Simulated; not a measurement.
## How the band gap of LaAlO3 (R-3c, No. 167) moves with the method

No measured gap is given here.

```json
[
 {"level (code)": "LDA", "value (eV)": "3.89", "cell (Å³/atom)": "10.49"},
 {"level (code)": "PBE", "value (eV)": "3.58", "cell (Å³/atom)": "11.05"},
 {"level (code)": "PBEsol", "value (eV)": "3.47", "cell (Å³/atom)": "11.05"},
 {"level (code)": "r²SCAN", "value (eV)": "4.07", "cell (Å³/atom)": "11.05"},
 {"level (code)": "HSE06", "value (eV)": "4.92", "cell (Å³/atom)": "11.05"}
]
```

Computed values are for a static lattice. Spin–orbit coupling is included only where a level's name says +SOC; with heavier elements it mostly lowers gaps and can invert bands.  Values are at the measured cell; LDA at the level's own equilibrium cell. Cutoffs and k meshes differ between the levels. The program's density-functional and Hartree–Fock values are scalar-relativistic unless marked +SOC, with PAW data made under PBE.

The program is a quantum-chemistry and plane-wave code.
